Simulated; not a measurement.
Subject: the energy of the reaction as written. Reaction: 8 NbHO3 (Pmm2) → cell A. The sign is products less reactants.

Cell A: a cell of 40 sites of NbHO3 (Pmm2) with composition Nb8H8O24, with no atom missing or added: the Nb–O framework is distorted and the O–H bonds point in various directions; the host is a structure built by hand that this text hasn't matched to a measured one; spin state with r2SCAN: run without spin, k-point mesh 3×3×3.
```
CELL_PARAMETERS angstrom
      8.12767     0.00000     0.00000
      0.00000     7.63423     0.00000
      0.00000     0.00000     8.20396
ATOMIC_POSITIONS crystal
  Nb 0.23299 0.28142 0.27733
  O  0.21384 0.21104 0.98662
  O  0.24656 0.01508 0.28270
  O  0.00186 0.27304 0.25349
  Nb 0.27572 0.26358 0.74249
  O  0.24983 0.31686 0.50305
  O  0.27411 0.00679 0.70278
  O  0.99428 0.23523 0.73749
  Nb 0.28232 0.77415 0.25541
  O  0.24046 0.83259 0.99632
  O  0.26371 0.51462 0.21197
  O  0.00101 0.75699 0.26626
  Nb 0.28403 0.76212 0.76017
  O  0.26084 0.70542 0.50509
  O  0.23236 0.52260 0.78141
  O  0.98793 0.79602 0.71856
  Nb 0.76231 0.27048 0.21504
  O  0.76658 0.22450 0.00097
  O  0.75457 0.01373 0.29326
  O  0.49800 0.23213 0.24507
  Nb 0.77736 0.26964 0.72310
  O  0.75009 0.33568 0.51569
  O  0.69850 0.01471 0.69294
  O  0.49372 0.27758 0.76064
  Nb 0.78218 0.77247 0.26848
  O  0.77434 0.81180 0.99919
  O  0.73715 0.51640 0.20108
  O  0.50036 0.78005 0.24443
  Nb 0.75379 0.77333 0.78830
  O  0.74495 0.69769 0.50677
  O  0.76523 0.51375 0.83312
  O  0.51109 0.74762 0.76961
  H  0.58315 0.02010 0.66246
  H  0.75359 0.49627 0.95125
  H  0.24896 0.57774 0.50463
  H  0.09434 0.21172 0.98297
  H  0.73373 0.56915 0.50283
  H  0.49855 0.10580 0.25846
  H  0.99268 0.79552 0.60021
  H  0.22637 0.96112 0.99835
```

Reference: NbHO3 (Pmm2), 40 atoms in the cell, the perfect crystal relaxed within its Pmm2 symmetry and repeated, atoms not moved again, so it need not be a minimum against distortions that break this symmetry; this is a structure built by hand that this text hasn't matched to a measured one; spin state with r2SCAN: run without spin, k-point mesh 3×3×3 on the run's own vectors.

Computed with an electronic-structure code (plane waves, PAW), the program's default PAW set, cutoff 420 eV, 500 eV for r2SCAN. The structures are at rest with r2SCAN, within the held lattices; other levels are single points on them. HSE06 runs on coarser k-point meshes, mended by the r2SCAN difference between the two meshes. Neutral cells; Fermi-Dirac smearing of at most 0.05 eV in the solids, energies taken to zero width. The lattices are those relaxed with r2SCAN, so at other levels the solids can be strained, which adds to the spread. Larger cells are relaxed on a coarser mesh till forces fall under 0.03 eV/Å, which some starts already meet. A dispersion term (D3(BJ), or D4 for r2SCAN) was computed beside these levels and is taken off wherever the name lacks it. The PAW files were made for PBE and serve at the other functionals too. Space groups of crystals are read within 0.01 Å. No zero-point or thermal terms. Cells are local rest points, mostly with their start's symmetry. No Hubbard U is applied. No correction for cell size.

Task: Give the value at the level r2SCAN.

Result: -1.01 eV, for 8 NbHO3 (Pmm2) → cell A.

Task: List the value at the remaining levels and say how far they part.

Result: 
```json
[
 {"Functional": "HSE06", "value (eV)": "-0.66", "less r2SCAN": "0.35"}
]
```

The levels shown span 0.35 eV, from r2SCAN (-1.01) to HSE06 (-0.66).

The program is a first-principles code.
